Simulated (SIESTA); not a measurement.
A user runs SIESTA on CsRb3 (Pm-3m, 4 atoms in the cell) and asks whether the run is sound. The aim is a self-consistent single point with DFT, LDA PW92, numerical atomic orbitals DZP, PseudoDojo LDA standard norm-conserving potentials (rewritten from UPF to PSML).

Cell that was meant: a = 7.3920 Å, b = 7.3920 Å, c = 7.3920 Å, α = 90.00°, β = 90.00°, γ = 90.00°.

Part of the input:

```
XC.authors                   PW92
PAO.BasisSize                DZP
PAO.EnergyShift              0.01 Ry
PAO.SplitNorm                0.001
PAO.SplitTailNorm            false
MeshCutoff                   400 Ry
%block kgrid.MonkhorstPack
    4   0   0  0.5
```

Output, abridged:

```
reinit: Reading from file input.fdf

reinit: System Name: CsRb3
reinit: System Label: siesta

   [... lines left out ...]
        0.000000    7.391970    0.000000
        0.000000    0.000000    7.391970

outcell: Cell vector modules (Ang)   :    7.391970    7.391970    7.391970
outcell: Cell angles (23,13,12) (deg):     90.0000     90.0000     90.0000
outcell: Cell volume (Ang**3)        :    403.9063
new_DM -- step:     1
Initializing Density Matrix...

Attempting to read DM from file... Failed...
DM filled with atomic data:

InitMesh: MESH = 90 x 90 x 90 = 729000
InitMesh: Mesh cutoff (required, used) =   400.000   409.701 Ry

stepf: Fermi-Dirac step function
        iscf     Eharris(eV)        E_KS(eV)     FreeEng(eV)     dDmax    Ef(eV) dHmax(eV)
   scf:    1    -2850.245421    -2847.612483    -2847.730857 37.313795 -2.391985  2.292825
   scf:    2    -2847.848664    -2847.733042    -2847.851172  3.417066 -2.422936  1.627036
   scf:    3    -2847.964052    -2847.863647    -2847.981507  8.500797 -2.509190  0.102979
   scf:    4    -2847.864805    -2847.864437    -2847.982373  0.609266 -2.519707  0.067281
   scf:    5    -2847.864501    -2847.864469    -2847.982404  0.028450 -2.519462  0.060902
   [... 2 lines left out ...]
   scf:    8    -2847.864693    -2847.864694    -2847.982548  0.003073 -2.518845  0.000251
   scf:    9    -2847.864694    -2847.864694    -2847.982548  0.001429 -2.518857  0.000029
   scf:   10    -2847.864694    -2847.864694    -2847.982548  0.000121 -2.518856  0.000000
   scf:   11    -2847.864694    -2847.864694    -2847.982548  0.000000 -2.518856  0.000000
SCF Convergence by DM+H criterion
max |DM_out - DM_in|         :     0.0000003482
max |H_out - H_in|      (eV) :     0.0000000221
SCF cycle converged after 11 iterations

Using DM_out to compute the final energy and forces

siesta: E_KS(eV) =            -2847.8647

siesta: E_KS - E_eggbox =     -2847.8647

siesta: Atomic forces (eV/Ang):
     1   -0.000000   -0.000000    0.000000
     2   -0.000000    0.000000    0.000000
     3    0.000000   -0.000000    0.000000
     4   -0.000000   -0.000000   -0.000000
   Tot   -0.000000   -0.000000    0.000000
   Max    0.000000
   Res    0.000000    sqrt( Sum f_i^2 / 3N )
   Max    0.000000    constrained

Stress tensor Voigt[x,y,z,yz,xz,xy] (kbar):        3.96        3.96        3.96       -0.00        0.00        0.00
   [... lines left out ...]
siesta: FreeEng =     -2847.982548
siesta: Cell volume =        403.906263 Ang**3
siesta:          -3.96424212         -3.96424212  kBar
   [... lines left out ...]
              0.050
   4  9.002   1.829   2.949  -1.984   2.014   2.013   2.014   0.050   0.065
              0.050

mulliken: Qtot =       36.000

Mulliken Atomic Populations:
Atom #   charge [q] valence [e]  Species
     1     0.004631    8.995369  Cs
     2    -0.001544    9.001544  Rb
     3    -0.001544    9.001544  Rb
     4    -0.001544    9.001544  Rb
 Total    -0.000000
```

### Question
Is anything amiss in this input, and did it matter?

### Answer
The run is converged, but its basis is poorly chosen. The fault is a split norm that is too small. The second zeta is cut where the first orbital's tail holds this norm, and with too small a value the two orbitals come out nearly alike. To fix it, use the usual split norm. The run converged in 11 iterations without an error; against the sound input the free energy goes down by 10.1 meV/atom and the pressure moves little (-0.41 to -0.40 GPa). The lower energy comes from the changed basis and is no sign of a failed run, but energies from the two bases should not be mixed. The nearly equal orbitals show in the Mulliken populations, where large positive and negative values cancel within one shell. The full log also holds: “* WARNING: effective split_norm is quite small. Orbitals will be very similar.”.

The sound input it was made from differs as follows (other fixes are possible):
```diff
-PAO.SplitNorm                0.001
-PAO.SplitTailNorm            false
```

With that input, the run converged in 9 iterations: free energy E − TS -2847.9422 eV; Fermi level (on the code's own zero) -2.52 eV; pressure -0.41 GPa (DFT, LDA PW92, numerical atomic orbitals DZP, PseudoDojo LDA standard norm-conserving potentials (rewritten from UPF to PSML)).

On the sound input: the starting cell comes from a database of computed structures (which also holds hypothetical and non-ambient phases and stackings), without a prior relaxation at this level. Values carry the incompleteness of an atom-centred basis.
